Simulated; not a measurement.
**Carrier properties of SnS₂ (P-3m1)**

Here is the system:

```
CELL_PARAMETERS angstrom
      3.62598     0.00000     0.00000
     -1.81299     3.14019     0.00000
      0.00000     0.00000     5.57346
ATOMIC_POSITIONS crystal
  Sn 0.00000 0.00000 0.00000
  S  0.33333 0.66667 0.26444
  S  0.66667 0.33333 0.73556
```

Computed with PBEsol+D3BJ, rigid bands (plane waves, PAW, scalar-relativistic). Cell: cell and atoms relaxed with PBEsol+d3bj.

```yaml
band_gap: 0.95 eV
electron conductivity mass (300 K, dilute): 0.34 (x), 0.34 (y), 0.33 (z) mₑ
hole conductivity mass (300 K, dilute): 2.5 (x), 2.5 (y), 0.26 (z) mₑ
effective density of states N_c (300 K): 3.4e19 cm⁻³
effective density of states N_v (300 K): 1.2e20 cm⁻³
density_of_states_mass_electrons: 1.22 mₑ
density_of_states_mass_holes: 2.9 mₑ
Seebeck coefficient, n-type 1e19 cm⁻³, 300 K: -321 μV/K
best n-type power factor at 300 K for τ = 10 fs (best axis; densities from 1e16 to 1e21 cm⁻³ tried, whether or not they can be reached): 16.9 μW/(cm·K²) at 1e20 cm⁻³
Seebeck coefficient, p-type 1e19 cm⁻³, 300 K: 401 μV/K
best p-type power factor at 300 K for τ = 10 fs (best axis; densities from 1e16 to 1e21 cm⁻³ tried, whether or not they can be reached): 34 μW/(cm·K²) at 1e20 cm⁻³
```

Rigid bands; masses and Seebeck coefficients take one relaxation time τ for all states and one kind of carrier; polarons and phonon drag are left out. Spin-orbit coupling is left out; where it splits the top of the valence band, N_v and the p-type Seebeck coefficient come out somewhat high without it. Geometry: cell and atoms relaxed with PBEsol+D3(BJ).
